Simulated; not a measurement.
## A self-consistent single point of MgSe (I4mm, 2 atoms in the cell) with the unnamed code

Method: PBE (plane waves, PAW; the unnamed code).

This input was run:

Unnamed-code input:
```yaml
# MgSe
crystal:
  lattice:
    - [0.000000, 2.743650, 2.743650]
    - [2.743650, 0.000000, 2.743650]
    - [2.743650, 2.743650, 0.000000]
  atoms:
    - { symbol: Mg, position: [0.009112, 0.009112, -0.009112] }
    - { symbol: Se, position: [0.500000, 0.500000, 0.500000] }
basis:
  ecutwfc: 30.9 Ry
kpoints:
  mp_grid: { grid: [8, 8, 8] }
hamiltonian:
  xc: pbe
  pseudopotentials: { kind: paw }
scf:
  occupations: { method: fermi_dirac, width: 0.0015 Ry }
output:
  forces: true
  eigenvalues: true
  stress: true
```

Output, abridged:

```
WARN dft: RAYON_NUM_THREADS=1 ignored (pool sized by the plan → 1); use --threads N
Pseudopotentials: kind: paw
Pseudopotential: Mg, paw, valence charge 10
Pseudopotential: Se, paw, valence charge 16
Crystal: 2 atoms, lattice volume = 41.306 Å³
Basis set: ecut = 420.4159175005146 eV, 869 PW (Γ), exchange–correlation on 54×54×54 points (8 copies of the dense FFT grid, shifted against one another)
Bands: 17, of which v1, the nominal top of the filled ones, is band 13 counted from 1 (12 counted from 0)
Symmetry: 8 space group operations
Space group: I4mm (ITA 107), of the structure as read, at distance tolerance 3.5e-5 Å
k-points: 59 of 512 (time reversal used)
Initial density: superposition of atomic densities (neutral atoms: chi_scale 0, normalization atom), corrected by the library's trained network
Initial wavefunctions: pseudopotential atomic-orbital guess
Eigensolver: davidson
Functional: x = pbe(κ = 0.804, μ = 0.2195149727645171), c = pbe(β = 0.06672455060314922)
SCF iter   1: F=—  HF=-7395.359706 eV  |F-HF|=—  |Δ(HF+E_count)|=         —  Δρ=7.05e-4  dr2=2.35e-4  ethr=1.77e-3  ⟨swp⟩=6.1  Hψ=4862  notcnv=0
all-band conjugate gradients solve this SCF's bands
preconditioner: auto → none
SCF iter   2: F=—  HF=-7395.359568 eV  |F-HF|=—  |Δ(HF+E_count)|=   1.38e-4  Δρ=5.46e-4  dr2=1.98e-4  ethr=9.04e-7  ⟨swp⟩=2.9  Hψ=2383  notcnv=0
SCF iter   3: F=—  HF=-7395.359546 eV  |F-HF|=—  |Δ(HF+E_count)|=   2.17e-5  Δρ=2.72e-4  dr2=3.61e-5  ethr=7.62e-7  ⟨swp⟩=2.0  Hψ=1463  notcnv=0
SCF iter   4: F=—  HF=-7395.359536 eV  |F-HF|=—  |Δ(HF+E_count)|=   1.05e-5  Δρ=9.46e-5  dr2=4.06e-6  ethr=1.39e-7  ⟨swp⟩=2.0  Hψ=1659  notcnv=0
SCF iter   5: F=—  HF=-7395.359535 eV  |F-HF|=—  |Δ(HF+E_count)|=   9.14e-7  Δρ=2.94e-5  dr2=4.59e-7  ethr=1.56e-8  ⟨swp⟩=2.0  Hψ=1171  notcnv=0
SCF iter   6: F=-7395.359535 eV  HF=-7395.359535 eV  |F-HF|=3.85e-8  |Δ(HF+E_count)|=   1.55e-7  Δρ=7.96e-6  dr2=4.24e-8  ethr=3.85e-10  ⟨swp⟩=5.8  Hψ=4427  notcnv=0
SCF 1 converged in 6 iterations: F = -7395.359535 eV  dr2 = 4.24e-8
SCF converged after 6 iterations
Free energy (F): -7395.359535 eV
Harris-Foulkes:  -7395.359535 eV  (|F-HF|=3.85e-8)
Internal energy: -7395.359535 eV  (E = F + TS)
E sigma→0 (E₀):  -7395.359535 eV
Fermi energy:    8.406547 eV
--- Per-component energies (eV) ---
  E_band       = -706.809431
  E_kinetic    = 196.611727
  E_local      = -3851.376159  (includes V_loc(G=0)·N_el)
  E_nonlocal   = -501.464887
  E_hartree    = 1697.892765
  E_xc         = -134.623421
  E_vxc        = -137.512053  (∫ρ·V_xc dr)
  E_paw        = -2203.542037  (= ΣΔE_a)
  E_vpaw       = 191.155317  (= ΣTr[D̂ρ^β])
  E_aug_tail   = -0.000594  (compensation charges beyond the density's cutoff)
  E_ewald      = -2598.856928
  E_smearing   = -0.000000  (= −TS)
  E_closure    = -0.000000  (closes the sum)
  Σ components = -7395.359535   (vs F -7395.359535, Δ=0.00e0)
--- Forces (eV/Å), atoms counted from 1 ---
  atom   1  Mg    -0.00000000     0.00000000    -0.11107465
  atom   2  Se     0.00000000     0.00000000     0.11104126
  max |Σ_I F_I| component: 3.34e-5 eV/Å
--- Stress (GPa, compression-positive) ---
        0.697012       0.000000       0.000000
        0.000000       0.697012       0.000000
        0.000000       0.000000       0.927387
  P = ⅓ Tr σ = 0.7738 GPa (7.738 kbar)
  The stress holds the Pulay correction. Without it, at fixed plane waves, as pw.x and ABINIT print it: P = 0.7669 GPa
--- Band table (eV; the first three rows and the last of 59) ---
  k-point 0: bands = ["-67.8635", "-38.6712", "-38.6711", "-38.6653", "-38.6652", "-38.6652", "-34.6160", "-34.6160", "-34.6160", "-5.3279", "7.5053", "7.5096", "7.5096", "9.9851", "14.9378", "14.9378", "14.9422"]
  k-point 1: bands = ["-67.8635", "-38.6712", "-38.6711", "-38.6653", "-38.6652", "-38.6652", "-34.6165", "-34.6160", "-34.6160", "-5.1992", "6.3063", "7.4102", "7.4129", "10.9560", "14.6074", "15.1524", "15.1572"]
  k-point 2: bands = ["-67.8635", "-38.6713", "-38.6712", "-38.6652", "-38.6651", "-38.6651", "-34.6176", "-34.6161", "-34.6161", "-4.8555", "4.5521", "7.2004", "7.2029", "11.5739", "14.5713", "14.5744", "15.1788"]
  k-point 58: bands = ["-67.8633", "-38.6713", "-38.6709", "-38.6655", "-38.6646", "-38.6646", "-34.6189", "-34.6172", "-34.6172", "-3.9490", "3.3603", "5.7764", "5.7764", "9.3028", "11.5336", "19.0621", "19.5297"]
```

The run converged in 6 iterations.

The starting cell has typed, rounded lattice constants, without a prior relaxation at this level. Its lattice was rescaled by up to half a per cent. One atom was moved a little off its site on purpose. The unnamed code's pressure includes its estimate of the finite-basis (Pulay) stress.
